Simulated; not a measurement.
**Point defect Li interstitial in metastable alpha cristobalite**

These are PBE, PAW (plane waves to 420 eV) values and carry that method's errors. Cell: 96 sites, 2×2×2 repeats of a cell of 12 atoms; final energies on a 2×2×2 shifted mesh. Site at the start: void with 4O nearest. Energies of charged states are corrected for periodic images (point charge plus alignment at distant sites). Dielectric constants: PBE linear response of the host. Host gap at this level: 5.51 eV. A cell of this size leaves errors of a few tenths of an eV. The semilocal functional narrows the gap, so deep levels can fall outside it. Spin–orbit coupling is left out. Each state is the lowest found from its start.

Formation energies E_f are given with the Fermi level at the valence-band maximum. Chemical conditions: O-rich (Δμ(Li) = -2.82 eV, bounded by Li2O2 (P6_3/mmc); only phases computed here count, gases as isolated molecules at 0 K); Si-rich (Δμ(Li) = -0.67 eV, bounded by Li2O (Fm-3m); only phases computed here count, gases as isolated molecules at 0 K). Reference phases: Li: bcc Li.

The name describes the start; the neighbours show where the atoms ended.

Charges with a result: +1, 0. Others weren't obtained, and one of them could lie lower, also by skipping a charge.

```
charge         moment (μB)  largest move off a lattice site (Å)  neighbours of the last Li atom of the defect at the end (Å)  image correction with alignment (eV)  E_f, O-rich (eV)  E_f, Si-rich (eV)
------  ------------------  -----------------------------------  -----------------------------------------------------------  ------------------------------------  ----------------  -----------------
+1      not spin-polarised                                 0.35                       O 2.10, O 2.12, O 2.26, O 2.38, O 2.61                                  0.45             -1.14              -3.29
0*                quenched                                 0.32              O 2.09, O 2.11, O 2.24, O 2.42, O 2.62, Si 2.77                                     –                 –                  –
```

* At this level the carrier isn't localised at the defect: at charge 0 electrons occupy the conduction band. Such a state is shallow or no state of the defect, and this cell gives it no level.

Starting moments that weren't kept: charge 0 began with 1 μB and ended with 0.0.

Flagged in the runs: a host whose relaxation on this sampling wasn't shown to rest, a strain field that reaches the edge of the cell.
